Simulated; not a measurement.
Ba on the Zr site in BaZrS3 (Pnma) (start: the Zr site; 80-site cell, 2×2×2 shifted sampling). Method: PBE, PAW (plane waves to 420 eV). Total energies of the localised charge states, counted from that of charge 0, and their image corrections (point charge with alignment); the host's valence-band maximum lies at 7.202 eV on the cells' energy zero and its gap is 1.06 eV.

| charge | moment (μB) | E − E(first) (eV) | correction (eV) |
|---|---|---|---|
| 0 | not spin-polarised | 0.000 | 0.000 |
| −1 | 1.0 | 8.287 | -0.039 |
| −2 | not spin-polarised | 15.717 | -0.032 |

### Question
Derive the transition levels above the valence-band maximum and say which of them are thermodynamic.

### Answer
A level is the Fermi energy at which two charges have equal formation energy: ε(q/q′) = [E(q′) + corr(q′) − E(q) − corr(q)] / (q − q′) − E_VBM.
ε(0/−1) = [(8.287 + -0.039) − (0.000 + 0.000)] / 1 − 7.202 = 1.05 eV
ε(−1/−2) = [(15.717 + -0.032) − (8.287 + -0.039)] / 1 − 7.202 = 0.24 eV
Charge −1 lies above the lower envelope where its neighbours cross, so the level that counts is ε(0/−2) = [(15.717 + -0.032) − (0.000 + 0.000)] / 2 − 7.202 = 0.64 eV.
Thermodynamic levels at least 0.1 eV inside the gap: (0/−2) at 0.64 eV. They hold to tenths of an eV in this cell. Charges with a result: +1, 0, −1, −2. Others weren't obtained, and one of them could lie lower, also by skipping a charge. At charge +1 the carrier sat in host band states, shallow at most. The geometries come from one start. Flagged in the runs: a doubtful potential alignment, a host whose relaxation on this sampling wasn't shown to rest, a strain field that reaches the edge of the cell.
